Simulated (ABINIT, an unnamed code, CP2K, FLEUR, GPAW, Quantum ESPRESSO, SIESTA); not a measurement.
**Code comparison for Tl (P-1, 2 atoms in the cell)**

Self-consistent single point, at a second geometry (atoms moved at random). First geometry:

```
Tl
1.0
    1.71651    -2.97308     0.00000
    1.71651     2.97308     0.00000
    0.00000     0.00000     5.47694
Tl
2
Direct
  0.33333   0.66667   0.25000
  0.66667   0.33333   0.75000
```

Second geometry:
```
CELL_PARAMETERS angstrom
      1.71651    -2.97308     0.00000
      1.71651     2.97308     0.00000
      0.00000     0.00000     5.47694
ATOMIC_POSITIONS crystal
  Tl 0.32850 0.66469 0.25134
  Tl 0.67150 0.33531 0.74866
```

Shared settings, as the unnamed code writes them: kpoints.mp_grid.grid = 8 8 4; scf.occupations.method = gaussian; scf.occupations.width = 0.05 eV. Potentials and cutoffs stand in the table.

```json
[
 {"code": "Quantum ESPRESSO", "model": "PBE, SSSP 1.1.2 efficiency (PBE) pseudopotentials", "ΔF from the first geometry (meV/atom)": "0.0", "pressure (GPa)": "3.21", "largest force (eV/Å)": "0.061", "cutoff": "40 Ry"},
 {"code": "ABINIT", "model": "PBE, norm-conserving pseudopotentials (PseudoDojo nc-sr-05 PBE standard)", "ΔF from the first geometry (meV/atom)": "0.0", "pressure (GPa)": "4.67", "largest force (eV/Å)": "0.061", "cutoff": "30 Ha"},
 {"code": "FLEUR", "model": "PBE, all-electron FLAPW (FLEUR), scalar-relativistic valence", "ΔF from the first geometry (meV/atom)": "–", "pressure (GPa)": "–", "largest force (eV/Å)": "0.061", "cutoff": "Kmax 3.8 1/bohr"},
 {"code": "SIESTA", "model": "GGA PBE, numerical atomic orbitals DZP, PseudoDojo PBE standard norm-conserving potentials (rewritten from UPF to PSML)", "ΔF from the first geometry (meV/atom)": "0.0", "pressure (GPa)": "4.84", "largest force (eV/Å)": "0.064", "cutoff": "grid 400 Ry"},
 {"code": "unnamed code", "model": "PBE, default PAW files", "ΔF from the first geometry (meV/atom)": "0.0", "pressure (GPa)": "4.80", "largest force (eV/Å)": "0.061", "cutoff": "default"},
 {"code": "GPAW", "model": "PBE, GPAW PAW datasets PBE (gpaw-data 1.0.1)", "ΔF from the first geometry (meV/atom)": "0.0", "pressure (GPa)": "4.50", "largest force (eV/Å)": "0.057", "cutoff": "600 eV"},
 {"code": "CP2K", "model": "PBE, GPW, DZVP-MOLOPT-PBE-GTH basis, GTH-PBE potentials (POTENTIAL_UZH)", "ΔF from the first geometry (meV/atom)": "0.0", "pressure (GPa)": "5.15", "largest force (eV/Å)": "0.062", "cutoff": "grid 500 Ry"}
]
```

A dash marks a value that a program does not give, or that is left out as unsure.

On the unnamed code's run: spin-orbit coupling is off.

The spread over the programs that give each value: ΔF from the first geometry within 0.0 meV/atom; pressure within 1.94 GPa; largest force within 0.007 eV/Å.

SIESTA and CP2K use small atom-centred bases, whose incompleteness enters pressures, forces and empty levels differently from a plane-wave cutoff. FLEUR treats all electrons, but the usual bases taken here (sphere radii, linearisation, local orbitals, empty states) were not tested for convergence, so the values are no reference for the others. The unnamed code's pressure is given at a fixed set of plane waves, as the other plane-wave codes print theirs; with its correction for the finite basis it is 4.85 GPa. In the pressure, Quantum ESPRESSO (by 1.37) lies more than 1 GPa from the median of the plane-wave programs.

The starting cell has typed, rounded lattice constants, without a prior relaxation at this level. Its lattice was rescaled by a random factor within 2.5 % of one. For this run, on top of that: atoms moved at random.

Left out of this page: Elk (not drawn, or without a comparable value).

Keys are those of the unnamed code.
